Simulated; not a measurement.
CO on monolayer 1H MoS2, one in a 3x3 cell, started at the site 'over Mo at depth 1.6 Å'

Host crystal: monolayer 1H MoS2, with a band gap (PBE, scalar-relativistic without spin-orbit coupling).

Level of theory: HSE06, at the PBE geometry (plane waves to 420 eV, PAW).

Model: 29-atom slab, 2x2x1 mesh, Fermi-Dirac 0.01 eV, dipole correction, single point; no symmetry held, on the structure that PBE left; no spin, no spin-orbit, no U, no dispersion correction. At the end no host atom lies within bonding distance. In PBE it is, or lies within 0.03 eV of, the lowest of the starts that converged; the order may differ at this level.

| Quantity | Result |
|---|---|
| adsorption energy against CO(g) at the same level | -0.006 eV |
| change of the step from the bottom to the top vacuum level, against the clean slab | -0.036 eV |
| height of the binding atom over the mean of the host atoms within 0.3 Å of the top one | 387.7 pm |
| nearest host atoms of the binding atom | S at 4.29 Å, S at 4.29 Å, S at 4.30 Å |
| cost | around 40 core-minutes (rough) |

A negative adsorption energy means that the adsorbate is more stable on the surface than in its reference.
